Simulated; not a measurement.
A run: NaF with a change (biaxial strain −1.00 %, plane normal [001], relaxed out of plane); PBE (plane waves to 420 eV, PAW, without spin-orbit coupling).

Input:

Input:
```yaml
crystal:
  lattice:
    - [3.2909918225, 0, 0]
    - [0, 3.2909918225, 0]
    - [1.6454959112, -1.6454959112, 2.3623414623]
  atoms:
    - { symbol: Na, position: [0, 0, 0] }
    - { symbol: F, position: [0.5, 0.5, 0] }
basis: { ecutwfc: 420, ecutrho_ratio: 4, xc_grid: 2, fft_grid_basis: typed }
kpoints: { mp_grid: { grid: [12, 12, 12] } }
hamiltonian:
  xc: pbe
  dispersion: none
  pseudopotentials: { kind: paw }
scf: { occupations: { method: fermi_dirac, width: 0.05 } }
relax: { f_tol: 0.005, max_steps: 50, cell: { stress_tol: 0.01, fix: [a, b, gamma] } }
output: { forces: true, stress: true }
checkpoint: { write: state.ck, write_every: 1000 }
```

Output (explanatory and most iteration lines left out):

```
Relaxation: its limit of steps is 50 (relax.max_steps)
Pseudopotential: Na, paw, valence charge 9
Pseudopotential: F, paw, valence charge 7
Crystal: 2 atoms, lattice volume = 25.586 Å³
Basis set: ecut = 420 eV, 531 PW (Γ), exchange–correlation on 48×48×48 points (8 copies of the dense FFT grid, shifted against one another)
Bands: 12, of which v1, the nominal top of the filled ones, is band 8 counted from 1 (7 counted from 0)
Symmetry: 16 space group operations
Space group: I4/mmm (ITA 139), of the structure as read, at distance tolerance 2.9e-5 Å
k-points: 163 of 1728
Functional: x = pbe(κ = 0.804, μ = 0.2195149727645171), c = pbe(β = 0.06672455060314922)
SCF iter   1: F=—  HF=-2297.429866 eV  |F-HF|=—  |Δ(HF+E_count)|=         —  Δρ=7.46e-4  dr2=9.55e-5  ethr=1.77e-3  ⟨swp⟩=5.1  Hψ=10913  notcnv=0
SCF iter   2: F=—  HF=-2297.429497 eV  |F-HF|=—  |Δ(HF+E_count)|=   3.69e-4  Δρ=9.95e-4  dr2=1.44e-4  ethr=5.97e-7  ⟨swp⟩=2.2  Hψ=4658  notcnv=0
SCF 1 converged in 6 iterations: F = -2297.429488 eV  dr2 = 4.90e-8
relax step   1: F+E_penalty+E_count = -2297.42948790 eV  Δ(F+E_penalty+E_count) = +0.000e0 eV  max|allowed force component| = 5.473e-30 eV/Å  Δτ_max = 0.0000 Å  P = +0.726 GPa  Ω = 25.586 Å³  fix = [a, b, gamma]  reactions: a +1.087, b +1.087 GPa  (6 SCF iters, dr2 threshold 1.00e-7 eV, accepted)
Crystal: 2 atoms, lattice volume = 25.586 Å³
SCF iter   1: F=—  HF=-2297.429511 eV  |F-HF|=—  |Δ(HF+E_count)|=         —  Δρ=3.30e-5  dr2=1.92e-7  ethr=4.83e-7  ⟨swp⟩=2.6  Hψ=15531  notcnv=0
SCF iter   2: F=—  HF=-2297.429488 eV  |F-HF|=—  |Δ(HF+E_count)|=   2.30e-5  Δρ=3.62e-5  dr2=1.96e-7  ethr=1.20e-9  ⟨swp⟩=2.0  Hψ=3260  notcnv=0
SCF 2 converged in 7 iterations: F = -2297.429488 eV  dr2 = 2.61e-13
SCF converged after 7 iterations
Free energy (F): -2297.429488 eV
Internal energy: -2297.429488 eV  (E = F + TS)
E sigma→0 (E₀):  -2297.429488 eV
Fermi energy:    4.006680 eV
--- Forces (eV/Å), atoms counted from 1 ---
  atom   1  Na     0.00000000     0.00000000     0.00000000
  atom   2  F     -0.00000000     0.00000000     0.00000000
--- Stress (GPa, compression-positive) ---
        1.088466      -0.000000       0.000000
       -0.000000       1.088466      -0.000000
        0.000000      -0.000000       0.005082
  P = ⅓ Tr σ = 0.7273 GPa (7.273 kbar)
--- Relaxed structure (1 steps of the walk, 1 accepted, 1 SCFs on fresh bases) ---
  cell:  # Å, volume = 25.5856 Å³
    - [3.2909918225, 1.8428320104049014e-22, 3.482757800473868e-11]
    - [1.8428320104049014e-22, 3.2909918225, -3.4827578004738706e-11]
    - [1.645495911225, -1.645495911225, 2.3623414623348276]
  atoms:
    - { symbol: Na, position: [0.0, 0.0, 0.0] }
    - { symbol: F, position: [0.5, 0.5, -6.243769910578596e-28] }
```

Stability against distortions was not tested. The cell was made from NaF in the rock salt structure (space group Fm-3m, No. 225) by this change: biaxial strain −1.00 %, plane normal [001], relaxed out of plane.
